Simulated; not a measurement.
# How the lattice parameter c of HfSiO₄ (I4₁/amd, No. 141; start COD 9000852) moves with the method

No measured value is used here.

```
level (code)           value (Å)
---------------------  ---------
LDA                 ___
PBE                 ___
PBEsol            5.966
PBE-D3(BJ)        5.997
r²SCAN            5.972
r²SCAN+rVV10      5.967
```

Problem. Complete the blanks.

Solution. 
- LDA, value (Å): 5.923
- PBE, value (Å): 6.014

Density-functional levels without +SOC have no spin–orbit coupling. LDA, PBE, PBEsol, PBE-D3(BJ), r²SCAN, r²SCAN+rVV10: the relaxation could not lower the start's symmetry, so the cell can be a saddle point above a distorted one. Cutoffs differ between the levels. The program's density-functional and Hartree–Fock values are scalar-relativistic unless marked +SOC, with PAW data made under PBE.
